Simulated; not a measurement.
A stack in vacuum: MoSe2 (√13×√13) on MoTe2 (√12×√12), twisted by 196.1° (MoTe2 trigonal-prismatic (1H); MoSe2 trigonal-prismatic (1H); layers strained to one cell).

Calculation: PBE+D3(BJ) (plane waves to 420 eV, PAW). Scalar-relativistic, without spin–orbit coupling; the runs are not spin-polarised; with elements this heavy it can move edges by tenths of an eV. Its k-point mesh 3×3×1, Fermi–Dirac width 0.01 eV. A dipole correction is on.

Task: Predict its spacing, binding, gap and band alignment.

Result: 
- gap between facing atomic planes: 3.39 Å
- step of the vacuum level across the stack (top less bottom): +0.12 eV
- in-plane strain of MoSe2 against the same sheet relaxed alone: +2.6 %
- interaction energy of the frozen layers: -27.5 meV/Å²
- interaction energy without the D3 term at this geometry: +5.4 meV/Å²
- PBE gap over the mesh and listed points off it: 0.84 eV
- valence and conduction edges under the vacuum level of the lower face: 4.83 and 3.99 eV
- valence and conduction offsets, upper less lower, from the shift of the potential inside the sheets: -0.46 and -0.34 eV
- pair of offsets from the separate layers' vacuum levels: -0.58 and -0.46 eV
- alignment: type II (staggered)
